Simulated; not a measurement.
This concerns the energy of one form of Ba3LaB24 over another. The value is E(A) − E(B), in meV per atom.

A: Ba3LaB24 (Im-3m), 28 atoms in the cell; this is a structure built by hand that this text hasn't matched to a measured one, k-point mesh 6×6×6 on the run's own vectors.
```
CELL_PARAMETERS angstrom
     -4.23498     4.23498     4.23498
      4.23498    -4.23498     4.23498
      4.23498     4.23498    -4.23498
ATOMIC_POSITIONS crystal
  La 0.00000 0.00000 0.00000
  B  0.49923 0.35132 0.35132
  B  0.50077 0.64868 0.64868
  B  0.35132 0.49923 0.35132
  B  0.64868 0.50077 0.64868
  B  0.35132 0.35132 0.49923
  B  0.64868 0.64868 0.50077
  Ba 0.50000 0.50000 0.00000
  B  0.00000 0.85209 0.35132
  B  0.00000 0.14791 0.64868
  B  0.85209 0.00000 0.35132
  B  0.14791 0.00000 0.64868
  B  0.85209 0.85209 0.50077
  B  0.14791 0.14791 0.49923
  Ba 0.50000 0.00000 0.50000
  B  0.00000 0.35132 0.85209
  B  0.00000 0.64868 0.14791
  B  0.85209 0.50077 0.85209
  B  0.14791 0.49923 0.14791
  B  0.85209 0.35132 0.00000
  B  0.14791 0.64868 0.00000
  Ba 0.00000 0.50000 0.50000
  B  0.50077 0.85209 0.85209
  B  0.49923 0.14791 0.14791
  B  0.35132 0.00000 0.85209
  B  0.64868 0.00000 0.14791
  B  0.35132 0.85209 0.00000
  B  0.64868 0.14791 0.00000
```

B: Ba3LaB24 (P4/mmm), 28 atoms in the cell; this is a structure built by hand that this text hasn't matched to a measured one, k-point mesh 8×8×2 on the run's own vectors.
```
CELL_PARAMETERS angstrom
      4.23641     0.00000     0.00000
      0.00000     4.23641     0.00000
      0.00000     0.00000    16.95546
ATOMIC_POSITIONS crystal
  La 0.00000 0.00000 0.00000
  B  0.20266 0.50000 0.12220
  B  0.79734 0.50000 0.12220
  B  0.50000 0.20266 0.12220
  B  0.50000 0.79734 0.12220
  B  0.50000 0.50000 0.04924
  B  0.50000 0.50000 0.19695
  Ba 0.00000 0.00000 0.25053
  B  0.20429 0.50000 0.37412
  B  0.79571 0.50000 0.37412
  B  0.50000 0.20429 0.37412
  B  0.50000 0.79571 0.37412
  B  0.50000 0.50000 0.29991
  B  0.50000 0.50000 0.44835
  Ba 0.00000 0.00000 0.50000
  B  0.20429 0.50000 0.62588
  B  0.79571 0.50000 0.62588
  B  0.50000 0.20429 0.62588
  B  0.50000 0.79571 0.62588
  B  0.50000 0.50000 0.55165
  B  0.50000 0.50000 0.70009
  Ba 0.00000 0.00000 0.74947
  B  0.20266 0.50000 0.87780
  B  0.79734 0.50000 0.87780
  B  0.50000 0.20266 0.87780
  B  0.50000 0.79734 0.87780
  B  0.50000 0.50000 0.80305
  B  0.50000 0.50000 0.95076
```

Computed with an electronic-structure code (plane waves, PAW), the program's default PAW set, cutoff 500 eV. The structures are at rest with PBE; other levels are single points on them. Neutral cells; Fermi-Dirac smearing of at most 0.05 eV in the solids, energies taken to zero width. The lattices are those relaxed with PBE, so at other levels the solids can be strained. Larger cells are relaxed from a start prepared with the learned potential CHGNet, on a coarser mesh till forces fall under 0.03 eV/Å, which some starts already meet. A dispersion term (D3(BJ), or D4 for r2SCAN) was computed beside these levels and is taken off wherever the name lacks it. Nuclei at rest; no vibrational terms. No structure search was made; lower ones may exist. The runs are scalar-relativistic, without spin-orbit coupling.

Task: Estimate the value that r2SCAN returns for this input.

Result: 2 meV/atom for A less B, too close to call. The k-point mesh alone can change the order: under PBE, A is lower on the coarser meshes of the relaxations (4×4×4 and 5×5×2), and B on the meshes given above.

The program is a quantum-chemistry and plane-wave code.
